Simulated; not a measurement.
**ZnSe, response to strain**

Consider ZnSe in the zinc blende structure (space group F-43m, No. 216; a = 5.733 Å). Axes: x, y, z lie along the cube axes.

Strains are applied to the cell and any free atomic positions relax; under biaxial strain the out-of-plane vector relaxes too.

Calculations: PBE, PAW, 420 eV (scalar-relativistic without spin-orbit coupling).

```json
[
 {"biaxial strain, plane normal [001], relaxed out of plane (%)": "0", "out-of-plane strain (%)": "0.00"},
 {"biaxial strain, plane normal [001], relaxed out of plane (%)": "0.5", "out-of-plane strain (%)": "-0.57"},
 {"biaxial strain, plane normal [001], relaxed out of plane (%)": "1", "out-of-plane strain (%)": "-1.15"},
 {"biaxial strain, plane normal [001], relaxed out of plane (%)": "1.5", "out-of-plane strain (%)": "-1.72"},
 {"biaxial strain, plane normal [001], relaxed out of plane (%)": "2", "out-of-plane strain (%)": "-2.30"},
 {"biaxial strain, plane normal [001], relaxed out of plane (%)": "2.5", "out-of-plane strain (%)": "?"},
 {"biaxial strain, plane normal [001], relaxed out of plane (%)": "3", "out-of-plane strain (%)": "-3.49"}
]
```

Question: Fit ε⊥ = −νε + γε² (strains in %) to the rows shown and predict the withheld row.

Answer: Least squares on the printed values gives ν = 1.13 (the biaxial Poisson response) and γ = -0.010 (largest residual 0.01 %); this predicts -2.89 %, and the run gives -2.89 %, in agreement.

No phonon test of stability was made.
